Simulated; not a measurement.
Starting structure for the (11-1) surface of monoclinic ZrO2 in its 1x1 cell (cut with top plane O, bottom plane O), outermost plane spacing 0.39 Å in the ideal cut.

```
CELL_PARAMETERS angstrom
      6.81788     0.00000     0.00000
      3.26207     6.61546     0.00000
      0.00000     0.00000    28.50000
ATOMIC_POSITIONS crystal
  O  0.33355 0.40129 0.28809
  O  0.69545 0.51578 0.30165
  O  0.25919 0.03400 0.30715
  Zr 0.05746 0.37520 0.31941
  O  0.93793 0.68313 0.32708
  Zr 0.58376 0.82023 0.32923
  Zr 0.01701 0.92413 0.33416
  O  0.66284 0.06122 0.33631
  Zr 0.54331 0.36915 0.34398
  O  0.34158 0.71035 0.35624
  O  0.90533 0.22857 0.36173
  O  0.26722 0.34307 0.37530
  O  0.63394 0.77347 0.40030
  O  0.99583 0.88796 0.41386
  O  0.55958 0.40618 0.41935
  Zr 0.35785 0.74738 0.43161
  O  0.23832 0.05531 0.43928
  Zr 0.88415 0.19241 0.44144
  Zr 0.31740 0.29631 0.44636
  O  0.96323 0.43340 0.44851
  Zr 0.84370 0.74133 0.45619
  O  0.64197 0.08253 0.46844
  O  0.20571 0.60075 0.47394
  O  0.56761 0.71524 0.48750
  O  0.93433 0.14565 0.51250
  O  0.29622 0.26014 0.52606
  O  0.85996 0.77836 0.53156
  Zr 0.65823 0.11956 0.54381
  O  0.53870 0.42749 0.55149
  Zr 0.18454 0.56458 0.55364
  Zr 0.61778 0.66848 0.55856
  O  0.26362 0.80558 0.56072
  Zr 0.14409 0.11351 0.56839
  O  0.94236 0.45471 0.58065
  O  0.50610 0.97293 0.58614
  O  0.86799 0.08742 0.59970
  O  0.23471 0.51782 0.62470
  O  0.59661 0.63232 0.63827
  O  0.16035 0.15054 0.64376
  Zr 0.95862 0.49174 0.65602
  O  0.83909 0.79967 0.66369
  Zr 0.48492 0.93676 0.66584
  Zr 0.91817 0.04066 0.67077
  O  0.56400 0.17776 0.67292
  Zr 0.44447 0.48569 0.68059
  O  0.24274 0.82689 0.69285
  O  0.80649 0.34511 0.69835
  O  0.16838 0.45960 0.71191
```

Computed with PBE (plane waves to 420 eV, PAW).

Slab: 48 atoms, O32Zr16, 12.1 Å thick at the start; k 4x4x1, smearing 0.025 eV, dipole-corrected; all atoms relaxed; start symmetry kept, larger cells not searched; no spin, no spin-orbit, no U.

Question: Which atoms move most when this structure relaxes, how far, and what energy is gained?

Answer: the energy falls by 2.36 eV. Moves over a fifth of the largest (Å, atoms counted from 1):

```json
[
 {"atom": "O8", "Δx": "0.04", "Δy": "-0.03", "Δz": "-0.28"},
 {"atom": "O41", "Δx": "-0.04", "Δy": "0.03", "Δz": "0.28"},
 {"atom": "O3", "Δx": "-0.20", "Δy": "-0.05", "Δz": "0.00"},
 {"atom": "O46", "Δx": "0.20", "Δy": "0.05", "Δz": "0.00"},
 {"atom": "Zr9", "Δx": "-0.07", "Δy": "0.01", "Δz": "-0.17"},
 {"atom": "Zr40", "Δx": "0.07", "Δy": "-0.01", "Δz": "0.17"},
 {"atom": "O1", "Δx": "-0.14", "Δy": "-0.09", "Δz": "0.00"},
 {"atom": "O48", "Δx": "0.14", "Δy": "0.09", "Δz": "0.00"},
 {"atom": "O5", "Δx": "0.02", "Δy": "0.06", "Δz": "-0.14"},
 {"atom": "Zr7", "Δx": "0.03", "Δy": "-0.01", "Δz": "0.15"},
 {"atom": "Zr42", "Δx": "-0.03", "Δy": "0.01", "Δz": "-0.15"},
 {"atom": "O44", "Δx": "-0.02", "Δy": "-0.06", "Δz": "0.14"},
 {"atom": "O11", "Δx": "-0.06", "Δy": "-0.02", "Δz": "0.07"},
 {"atom": "O38", "Δx": "0.06", "Δy": "0.02", "Δz": "-0.07"},
 {"atom": "O2", "Δx": "0.03", "Δy": "0.02", "Δz": "0.07"},
 {"atom": "O47", "Δx": "-0.03", "Δy": "-0.02", "Δz": "-0.07"},
 {"atom": "Zr4", "Δx": "0.06", "Δy": "-0.03", "Δz": "0.01"},
 {"atom": "O10", "Δx": "-0.01", "Δy": "-0.05", "Δz": "0.04"},
 {"atom": "O39", "Δx": "0.01", "Δy": "0.05", "Δz": "-0.04"},
 {"atom": "Zr45", "Δx": "-0.06", "Δy": "0.03", "Δz": "-0.01"},
 {"atom": "O12", "Δx": "-0.06", "Δy": "0.01", "Δz": "0.02"},
 {"atom": "O13", "Δx": "0.02", "Δy": "0.04", "Δz": "-0.04"},
 {"atom": "Zr18", "Δx": "-0.03", "Δy": "0.04", "Δz": "-0.04"},
 {"atom": "Zr31", "Δx": "0.03", "Δy": "-0.04", "Δz": "0.04"},
 {"atom": "O36", "Δx": "-0.02", "Δy": "-0.04", "Δz": "0.04"},
 {"atom": "O37", "Δx": "0.06", "Δy": "-0.01", "Δz": "-0.02"}
]
```

Path of the relaxation:

| step | E − E_final (eV) | largest force component (eV/Å) |
|---|---|---|
| 1 | 2.357 | 2.671 |
| 2 | 0.629 | 1.111 |
| 3 | 0.133 | 0.367 |
| 5 | 0.003 | 0.055 |
| 6 | 0.000 | 0.013 |
